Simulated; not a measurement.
This concerns the strain energy of Ge, cell A over cell B. The value is E(A) − E(B), in meV per atom.

A: Ge (Imma), 4 atoms in the cell, strained: lattice held at the given values, k-point mesh 5×7×8 on the run's own vectors.
```xyz
4
Lattice="5.8770 0.0000 0.0000 0.0000 4.1557 0.0000 0.0000 0.0000 3.8517" Properties=species:S:1:pos:R:3 pbc="T T T"
Ge     0.0316     0.0000     0.0000
Ge     1.4377     2.0778     0.0000
Ge     2.9701     2.0778     1.9259
Ge     4.3762     4.1557     1.9259
```

B: Ge (diamond, Fd-3m), 2 atoms in the cell, k-point mesh 10×10×10 on the run's own vectors.
```
Ge
1.0
    0.00000     2.88099     2.88099
    2.88099     0.00000     2.88099
    2.88099     2.88099     0.00000
Ge
2
Direct
  0.50000   0.50000   0.50000
  0.75000   0.75000   0.75000
```

Computed with an electronic-structure code (plane waves, PAW), its PAW set soft_1, cutoff 420 eV, 500 eV for r2SCAN. The structures are at rest with PBE, within the held lattices; other levels are single points on them. HSE06 runs on coarser k-point meshes, mended by the PBE difference between the two meshes. Neutral cells; Fermi-Dirac smearing of at most 0.05 eV in the solids, energies taken to zero width. The lattices are those relaxed with PBE or held as stated, so at other levels the solids can be strained, which adds to the spread. A dispersion term (D3(BJ), or D4 for r2SCAN) was computed beside these levels and is taken off wherever the name lacks it. No zero-point or thermal terms.

Task: Predict the value from r2SCAN.

Result: 28 meV/atom for A less B, so Ge (diamond, Fd-3m) (B) lies lower.

Task: List the value at the remaining levels and say how far they part.

Result: 
| Level | value (meV/atom) | less r2SCAN |
|---|---|---|
| PBE | 31 | 3 |
| HSE06 | 32 | 4 |

The levels shown span only 4 meV/atom, too little to tell them apart.

The program is a quantum-chemistry and plane-wave code.
